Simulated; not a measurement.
# Carrier properties of BaTiO3 under load (space group R3m)

Here is the system:

```
CELL_PARAMETERS angstrom
      2.78607     1.60854     2.27741
     -2.78607     1.60854     2.27741
      0.00000    -3.21708     2.27741
ATOMIC_POSITIONS crystal
  Ba 0.99069 0.99069 0.99069
  Ti 0.48331 0.48331 0.48331
  O  0.49807 0.00095 0.49807
  O  0.49807 0.49807 0.00095
  O  0.00095 0.49807 0.49807
```

Computed with PBEsol with spin-orbit coupling, rigid bands (plane waves, PAW). Condition of this run: hydrostatic pressure 5 GPa with spin-orbit coupling (the target of the relaxation). Geometry: cell and atoms relaxed with PBEsol, then loaded as said.

The band gap is 2.07 eV. The electron conductivity mass (300 K, dilute) is 0.94 (x), 0.94 (y), 0.86 (z) mₑ and the hole conductivity mass (300 K, dilute) comes out as 1.95 mₑ. The effective density of states N_c (300 K) comes out as 5.1e19 cm⁻³, the effective density of states N_v (300 K) is 3.3e20 cm⁻³ and the density-of-states mass, electrons is 1.60 mₑ. The density-of-states mass, holes is 5.5 mₑ. The Seebeck coefficient, n-type 1e19 cm⁻³, 300 K is -408 μV/K and the Seebeck coefficient, p-type 1e19 cm⁻³, 300 K is 547 μV/K.

Rigid bands; masses and Seebeck coefficients take one relaxation time τ for all states and one kind of carrier; polarons and phonon drag are left out.

BaTiO3 under load (space group R3m) is not the form stable at room temperature and pressure; it is a metastable, high-pressure, high- or low-temperature or hypothetical form.
